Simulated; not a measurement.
The parent structure is ZnO (space group Pm-3n, No. 223; a = 5.577 Å; a hypothetical phase, not in the database extracts checked). Axes: x, y, z lie along the cube axes.

Computed with PBEsol (PAW; 420 eV plane waves; no SOC).

A first run, uniaxial strain ε_xx = +2.35 %, gives secant values C11 ≈ 170 GPa and C12 ≈ 78 GPa from its stress. A second run applies biaxial strain +2.82 %, plane normal [001], relaxed out of plane.

Problem. What does linear elasticity predict for −ε⊥/ε∥ in the second run, and what does the run give?

Solution. Linear elasticity: 2 C12/C11 = 0.92. The run gives 0.90; the difference is within the rounding of C11, so linear elasticity holds well at these strains.

No phonon test of stability was made.
